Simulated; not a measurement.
The reference is Ge in the diamond structure (space group Fd-3m, No. 227; a = 5.6222 Å). Axes: x, y, z lie along the cube axes.

The values are results of LDA, spin-orbit coupling left out, not measurements.

For the base:

- Shortest interatomic distance = 2.434 Å
- Pressure = 0.0 GPa

Perturbation: biaxial strain −1.25 %, plane normal [111], relaxed out of plane (Cartesian); in-plane vectors clamped, the third vector and the atoms free.

Q: What does the calculation give for the energy relative to the base after the change?

A: The energy goes up by 3.9 meV/atom.

Q: What does the calculation give for the valley order after the change?

A: The valley order (the lowest conduction-band minima on the path, energy above the VBM, named in the base's zone) comes out as L along [1-1-1] 0.05 eV; Γ 0.09 eV; L along [111] 0.30 eV; a point along [010], about 0.9 Å⁻¹ from Γ 0.36 eV.

Q: What happens to the shortest interatomic distance?

A: The shortest interatomic distance decreases by 0.020 Å to 2.414 Å.

Q: How does this affect the pressure?

A: The pressure (mean of the normal stresses, compression positive) goes from zero to 1.5 GPa.

Stability against distortions was not tested. Gaps under 0.05 eV, about the width of the smearing, are given as zero.
